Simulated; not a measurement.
The reference is ZnS in the zinc blende structure (space group F-43m, No. 216; a = 5.443 Å). Axes: x, y, z lie along the cube axes.

The values are results of PBE (PAW; 420 eV plane waves; no SOC), not measurements.

For the base:

Electron mass: 0.17 mₑ (at Γ)
Gap character: direct at Γ

Perturbation: a pure shear with ε_xy = ε_yx = 0.0029; the atoms relax in the strained cell.

What does the calculation give for the electron mass, stress and gap character after the change?

The electron mass stays 0.17 mₑ (at Γ); the stress (xx, yy, zz, yz, xz, xy; compression positive) amounts to (0.01, 0.01, 0.01, 0.00, 0.00, -0.27) GPa; the gap character is still direct at Γ.

Masses are band curvatures over ±0.01 Å⁻¹ around the edge. No phonon test of stability was made. Labels are those of the standard path for the cell's own space group.
